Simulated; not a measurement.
## (Ga,Y)N: Ga$_{3}$YN$_{4}$

A 16-atom cell of (Ga,Y)N started in the wurtzite structure, site fractions Ga 0.750, Y 0.250, short-range order -0.11 among the nearest mixed sites (0 is random, a negative value favours unlike neighbours), space group Pmc2_1 at the end, an ordered arrangement that its symmetry holds.

These are PBE (plane waves to 420 eV, PAW) values and carry that method's errors. Scalar-relativistic, without spin–orbit coupling; PBE gaps are too small against experiment. Its k-point mesh 3×4×4, Fermi–Dirac width 0.01 eV.

| Property | Value |
|---|---|
| volume per atom | 13.16 Å³ |
| Ga–N bonds (within 1.22 times the sum of covalent radii) | 1.987 Å on average, from 1.948 to 2.056 (24) |
| N–Y bonds (within 1.22 times the sum of covalent radii) | 2.400 Å on average, from 2.222 to 2.955 (10) |
| check of the structure type | not passed: over a tenth of the atoms count other neighbours than the ideal type within 1.2 times their shortest bond (scaled by covalent radii), so no mixing enthalpy is given |
| PBE gap over the mesh and listed points off it | 1.69 eV |

```yaml
crystal:
  lattice:
    - [6.88574, 0.00000, 0.00000]
    - [0.00000, 5.78447, 0.00000]
    - [0.00000, 0.00000, 5.28760]
  atoms:
    - { symbol: Y, position: [0.00000, 0.31015, 0.98359] }
    - { symbol: Ga, position: [0.50000, 0.32827, 0.99382] }
    - { symbol: Ga, position: [0.26978, 0.83529, 0.99815] }
    - { symbol: Ga, position: [0.73022, 0.83529, 0.99815] }
    - { symbol: Ga, position: [0.26978, 0.16471, 0.49815] }
    - { symbol: Ga, position: [0.73022, 0.16471, 0.49815] }
    - { symbol: Ga, position: [0.50000, 0.67173, 0.49382] }
    - { symbol: Y, position: [0.00000, 0.68985, 0.48359] }
    - { symbol: N, position: [0.00000, 0.30153, 0.42476] }
    - { symbol: N, position: [0.50000, 0.34556, 0.37049] }
    - { symbol: N, position: [0.27991, 0.84891, 0.36752] }
    - { symbol: N, position: [0.72009, 0.84891, 0.36752] }
    - { symbol: N, position: [0.27991, 0.15109, 0.86752] }
    - { symbol: N, position: [0.72009, 0.15109, 0.86752] }
    - { symbol: N, position: [0.50000, 0.65444, 0.87049] }
    - { symbol: N, position: [0.00000, 0.69847, 0.92476] }
```
